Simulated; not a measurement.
How far PBE and PBEsol part for SrTe, biaxial strain −3.23 %, plane normal [111], relaxed out of plane

Start from SrTe in the rock salt structure (space group Fm-3m, No. 225; a = 6.7190 Å). Axes: x, y, z lie along the cube axes.

(Cell as relaxed with PBE.)

Levels (PAW): PBE (420 eV, no spin-orbit coupling); PBEsol (420 eV, without spin-orbit coupling).

Each level relaxes its own structure.

| base | PBE | PBEsol |
|---|---|---|
| volume per atom | 37.92 Å³ | 36.05 Å³ |
| lattice parameter a | 6.719 Å | 6.607 Å |
| band gap | 1.78 eV | 1.57 eV |

One thing is altered: compressive biaxial strain of 3.23 % in the plane normal to [111], as in epitaxy on a mismatched substrate; the out-of-plane cell vector and the atoms relax.

```csv
quantity,PBE,PBEsol
"valence-band top at Γ (three highest levels, from the VBM)","0.00, 0.00, -0.31 eV","0.00, 0.00, -0.33 eV"
"valley order (the lowest conduction-band minima on the path, energy above the VBM, named in the base's zone; all X valleys stay equivalent by symmetry under this strain, and one is named for them all)",X along [010] 1.57 eV; Γ 2.57 eV,X along [010] 1.34 eV; Γ 2.50 eV
out-of-plane strain,+2.76 %,+2.98 %
smallest direct gap,2.29 eV,2.10 eV
```

Both order the valleys alike; PBE's out-of-plane strain lies 0.22 percentage points below PBEsol's; PBE's smallest direct gap lies 0.19 eV above PBEsol's. Neither level is exact; PBEsol is the comparison here, not a measurement.

With Te present, leaving out spin-orbit coupling can change the band edges. Gaps are read on the SCF mesh and a high-symmetry path. Stability against distortions was not tested.
